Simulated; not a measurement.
Starting geometry of a relaxation of a model of amorphous Si36O84 on silicon (001), as a machine-learned potential (CHGNet) left it. It is a model cell: composition and starting density were chosen by hand.

```
O21Si23
1.0
   10.93973     0.00000     0.00000
    0.00000    10.93973     0.00000
    0.00000     0.00000    25.22471
Si O
92 84
Cartesian
  0.08079  10.64331   0.19148
  2.24362   2.87189   0.55091
  0.99327   4.87579   0.60554
  2.65775   8.39521   0.70271
  5.57808   0.13397   0.24735
  7.53139   3.01544  25.03860
  5.34336   5.19027   0.35812
  8.39262   7.79705   0.26617
  1.25948   1.18843   1.77648
  4.00241   3.94934   1.80233
  1.52393   6.77355   1.85871
  4.26438   9.69560   1.69306
  6.93368   1.50432   1.56075
  9.65375   5.06973   0.94192
  6.71551   6.74282   1.55102
  9.58213   9.40299   1.56920
  0.01797   2.65434   3.15372
  2.79435  10.90931   3.06566
  0.04056   8.17867   3.06021
  2.81835   5.40892   3.24687
  5.54155   2.67563   3.04543
  8.29752   0.00228   2.93550
  5.52052   8.15749   2.98555
  8.28781   5.57425   2.91277
  1.37509   4.05198   4.52778
  4.22024   1.27469   4.41331
  1.38348   9.59968   4.43773
  4.18255   6.84119   4.48790
  6.92265   4.15686   4.28207
  9.56729   1.34897   4.50324
  7.00247   9.45673   4.28020
  9.60657   6.85699   4.42797
  0.04231   0.00765   5.91227
  2.77069   2.58320   5.74210
  0.05891   5.57304   5.84096
  2.80364   8.30579   5.77752
  5.60739  10.69636   5.65182
  8.32015   2.98109   5.73633
  5.54346   5.36981   5.76816
  8.31655   8.21568   5.86537
  1.50442   1.31364   7.28464
  4.26991   3.73223   7.07967
  1.36484   7.09283   7.15128
  4.20401   9.58125   7.18135
  7.16227   1.82943   7.43074
  9.61602   4.29799   7.22748
  6.85832   6.81807   7.09743
  9.73482   9.59307   7.39351
  0.07325   2.85706   8.41870
  3.38126   0.39871   8.49540
  0.25974   8.52346   8.93270
  2.71102   5.91593   8.57655
  5.13243   2.04249   8.62297
  8.82219   0.02228   9.04472
  5.22515   7.84922   8.39609
  8.11048   5.59809   8.65530
  1.53594   0.89149  18.70538
  4.80160   2.41193  14.23163
  8.03675   5.39482  17.38227
  6.13381   1.27152  11.52267
  7.40091   6.24454  14.42843
  3.86341  10.04623  11.32178
  9.61881   1.31201  18.10075
  6.79644   9.36841  10.61259
  9.22693   6.86179  22.54607
  2.98773   3.79520  21.70079
  9.12786   3.92654  19.50026
  9.15542   1.16797  23.23705
  2.74118  10.22031  21.11830
  0.73988   6.38207  10.86423
  7.59009   9.92588  18.09615
  0.33747   0.81194  15.84394
  3.88342   9.42421  14.16514
  7.67710   7.55004  19.71316
 10.37357   3.74676  11.43877
  7.39109   9.62658  23.30680
  5.26053   8.39368  21.31737
  7.76661   4.88038  11.76175
 10.83518   3.39904  21.87880
  5.37142   0.79292  18.40513
  5.81214   3.21076  16.92353
  3.67460   2.97618  18.98003
  1.04713   8.53351  23.04779
  3.54723   6.49319  23.17916
  5.04314   5.00358  13.03905
  9.51264  10.54447  13.96642
  3.15284   7.32337  12.32853
  3.26303   0.37387  16.16155
 10.78761  10.38809  11.33528
  0.28348   1.62318  13.17600
  6.95372   9.25616  15.09368
  3.60357   1.50123  23.31068
  1.52238   9.30740  21.67678
 10.64308   7.75039  22.63330
  0.70061   9.50135  10.29307
  7.35780  10.31565   9.41358
 10.31742   1.81507  16.67943
  5.43332   9.59466  14.62385
  5.44147   1.52222  13.03366
  4.31505   3.51509  17.56732
  8.88751   3.83608   0.15506
  1.89730   5.65351   9.98394
  3.12191   4.43203   8.10117
  3.68717   8.42736  11.25062
  4.60527   1.71210  19.51673
  7.88819   2.10837  23.70787
  6.09078   7.74378  20.08495
  7.91907   5.62455  10.32354
  9.37418   4.70963  18.02341
  7.65407   6.60995  18.38571
 10.53829  10.39636  15.29452
  2.43491   2.04246  24.30456
  2.87930   5.23818  22.41001
  3.13422  10.84214  10.14583
  4.81659   0.82354  24.12057
  1.52412   3.07068  21.73926
  8.17090   8.18417  23.74192
 10.90311   0.76686  18.97299
  8.66847   0.09476  17.65427
  8.17346   5.79180  15.80050
  6.20627   4.44980  12.02550
  9.62148   0.21242  10.47113
  4.32779   6.03370  24.50346
  2.29313   7.52586  23.45186
  8.19880   5.77202  13.08237
  6.76146   4.38812  17.43484
  4.05114   6.79055   8.88747
  3.03828   0.43668  22.19613
  6.79177   0.40755   6.65902
  6.28828   9.31708  22.16697
  5.88100   3.02359  15.30547
  8.44848  10.70481  22.67300
  8.45694   1.51409   8.51281
  4.62961   7.18373  22.18152
  3.52981  10.39957  12.89384
  6.30632   1.76699  17.50078
  8.53792   7.17250  21.03107
  5.39103   2.12084  10.32674
  5.51770  10.46848  11.22255
 10.04844   1.92091  22.07770
  4.05941   9.33760  20.77868
  6.31312  10.53981  18.93846
  3.42451   7.90327  13.84034
  1.54839   7.12312  12.09447
 10.85304   3.04562  10.06277
 10.55645   3.85832  20.29171
 10.68529   7.24127   9.89472
  3.73851   1.54586  15.15977
  8.76601   3.57297  11.73098
  0.32842   3.13348  12.66086
  1.68030   0.54149  16.93948
  5.83298   5.74575  14.28788
 10.69131   5.32313  11.56916
  7.98438  10.34769  14.45615
  2.29673  10.78673  19.64306
  3.52048   4.07037  20.16140
  4.12450   3.75012  13.57329
  8.81799   2.38295  18.97196
  9.34439   6.47519  25.20042
  2.94308   9.93291  15.39835
  6.68729  10.04716  24.69340
  4.02551   5.96475  12.22129
  0.82652   0.57308  12.05554
  7.41210   7.85806  14.44664
  2.17271   2.36969  18.68064
  7.04712   9.22132  16.72229
 10.12702   0.77044  24.46582
  4.07732   2.81124  22.42418
 10.03419   9.65900  12.67196
  0.87331   9.58847  24.29185
  5.94067   8.22855   9.85194
  4.20406   0.14118  17.44157
  6.31780   4.07532  24.71751
  9.66923   1.18753  13.53507
  8.32305   8.94386  19.15153
  1.09746   1.53266  14.60576
```

Level of theory: PBE, scalar-relativistic without spin-orbit coupling (plane waves to 420 eV, PAW). Sampling: the zone centre alone; Fermi-Dirac width 0.05 eV; no spin polarisation. The cell may change along c alone.

Cut-offs for bonds: Si-Si 2.60 Å, Si-O 2.10 Å, O-O 1.58 Å. Two cations that share two anions don't count as bonded, nor two that share one unless they lie closer than Si-Si 2.38 Å.

**Question.** What does the relaxation do?

**Answer.** The energy falls by 30 meV/atom in 31 steps, and the largest force component goes from 1.83 to 0.029 eV/Å. Self-consistency was reached. The volume changes by -1.3 %, to 2978.6 Å³ (the energy change holds a step of up to some meV/atom where a fresh plane-wave basis is taken at the new cell). Stress components of up to 1.5 GPa stay. Mean coordination at one set of cut-offs (metal atoms count anions alone where O, N, F or Cl are present; crystal and film together): Si 3.88 to 3.92, O 2.04 to 2.04. A later run seeded with moments lost them.

**Question.** Which 6 atoms move most, and how (Å, apart from the cell's own change and a common shift)?

**Answer.** 
```json
[
 {"atom": "Si65", "dx": "0.75", "dy": "-0.68", "dz": "-0.70"},
 {"atom": "Si3", "dx": "-0.40", "dy": "-0.46", "dz": "0.67"},
 {"atom": "Si56", "dx": "-0.48", "dy": "-0.75", "dz": "-0.09"},
 {"atom": "O116", "dx": "-0.12", "dy": "0.77", "dz": "0.23"},
 {"atom": "O134", "dx": "0.22", "dy": "0.52", "dz": "0.54"},
 {"atom": "Si4", "dx": "-0.59", "dy": "0.22", "dz": "0.25"}
]
```
